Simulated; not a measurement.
Consider a (11-20) superlattice of 7 layers of ZnS and 7 of ZnSe (both in the wurtzite type), in-plane lattice that of ZnS; the cell holds Zn28S14Se14 (ZnS and ZnSe held in this type, which need not be the stable form). Offsets are the edge of ZnSe less that of ZnS.

Methods: PBE (plane waves to 420 eV, PAW); HSE06 (plane waves to 420 eV, PAW). Geometries and values that name no level are of the first. No spin–orbit coupling; PBE gaps are too small against experiment. Its k-point mesh 4×4×1, Fermi–Dirac width 0.01 eV. HSE06 ran on meshes of its own (3×3×1, 3×3×5); its edges and gaps are taken over the mesh and over extra points off it, mostly where PBE has its edges.

### Question
Predict its period, gap and band alignment.

### Answer
| Item | Value |
|---|---|
| period | 28.31 Å |
| in-plane lattice vector | 6.660 Å |
| strain of bulk ZnSe held on this lattice, in plane and along the normal | -5.00 and -5.13 %, then +5.08 % |
| PBE gap of the superlattice over the mesh and listed points off it | 1.48 eV |
| HSE06 gap of the superlattice over the mesh and listed points off it | 2.60 eV |
| valence offset, ZnSe less ZnS (PBE) | +0.62 eV |
| valence offset, ZnSe less ZnS (HSE06 edges on the PBE line-up) | +0.72 eV |
